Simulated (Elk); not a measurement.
**How a calculation on Sr (Fm-3m, 1 atom in the cell) responds to its settings**

```
Sr
1.0
    0.00000     3.04877     3.04877
    3.04877     0.00000     3.04877
    3.04877     3.04877     0.00000
Sr
1
Direct
  0.00000   0.00000   0.00000
```

Base run A: PBE, all-electron FP-LAPW, Elk's shipped species files, default APW+lo basis in Elk 10.2.4, self-consistent single point.

Its settings: xctype = 20; rgkmax = 7; stype = 1; swidth = 0.00367493 Ha; ngridk = 9 9 9.

The starting cell comes from a database of computed structures (which also holds hypothetical and non-ambient phases and stackings), without a prior relaxation at this level. Its lattice was rescaled by a random factor within 2.5 % of one. Values depend on the basis (sphere radii, cutoffs, local orbitals), which need not be converged.

ΔE is the total energy (no entropy term) per atom less that of run A. A dash stands where there is no value to compare (another energy zero or no entropy term, no result, no spin, no clean gap, or a mesh too coarse for one). 

Runs:
- B: stype: 1 → 2
- C: stype: 1 → 4
- D: stype: 1 → 5
- E: stype: 1 → 0; swidth: 0.00367493 Ha → default; autoswidth: default → true
- F: stype: 1 → default; swidth: 0.00367493 Ha → default; tempk: default → 2000 K

Task: What does run E change against A?

Result: The total energy rises by 2.5 meV/atom.

Task: What does run D change against A?

Result: The total energy rises by 285 meV/atom. In Elk, stype 5 is Lorentzian smearing, whose long tails put electrons in states far above the Fermi level. Elk warned of too few empty states in this run, so the size of the rise isn't converged with the number of bands and is an artefact of the smearing, not a property of Sr.

```
run  ΔE (meV/atom)
---  -------------
A             0.00
B            -0.30
C             0.45
D            284.8
E              2.5
F                –
```
